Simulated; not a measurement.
Take InAgTe2 in the chalcopyrite structure (space group I-42d, No. 122; a = 6.432 Å, c = 12.766 Å) as the base. Axes: x, y, z lie along a, b, c of the conventional cell.

Structures relaxed with the program, PBEsol, PAW, cutoff 420 eV, no spin-orbit coupling.

Base:

Simulated powder pattern, Co Kα, λ = 1.79026 Å (kinematic, ideal powder, no thermal factors, no anomalous dispersion; the 14 strongest lines at most, above 2 %, up to 2θ = 90°):

| 2θ (°) | I/Imax (%) | hkl |
|---|---|---|
| 27.97 | 100 | (112) |
| 46.36 | 26 | (220) |
| 46.55 | 51 | (204) |
| 55.02 | 31 | (312) |
| 55.35 | 15 | (116) |
| 67.65 | 8.3 | (400) |
| 68.24 | 4.1 | (008) |
| 74.73 | 6.3 | (332) |
| 75.01 | 12 | (316) |
| 86.10 | 18 | (424) |
| 86.52 | 8.9 | (228) |

The change: the cell is stretched by 3.00 % along x with no lateral relaxation, atoms relaxed at fixed cell.

How do the reflections move or split?


Simulated powder pattern, Co Kα, λ = 1.79026 Å (kinematic, ideal powder, no thermal factors, no anomalous dispersion; the 14 strongest lines at most, above 2 %, up to 2θ = 90°):

| 2θ (°) | I/Imax (%) | hkl |
|---|---|---|
| 27.70 | 100 | (112) |
| 45.65 | 26 | (220) |
| 45.84 | 26 | (204) |
| 46.55 | 25 | (024) |
| 53.61 | 16 | (312) |
| 54.86 | 15 | (132) |
| 55.20 | 15 | (116) |
| 65.43 | 4.5 | (400) |
| 73.54 | 6.4 | (332) |
| 73.82 | 6.4 | (316) |
| 74.88 | 6.1 | (136) |
| 84.06 | 9.2 | (424) |
| 85.59 | 8.8 | (244) |
| 86.01 | 8.8 | (228) |

The indices refer to the base's conventional cell; one index is shown for lines that coincide. The space group is now I2_12_12_1 (No. 24).

The cells carry an imposed strain or load. Stability against distortions was not tested. The final runs are not spin-polarised.
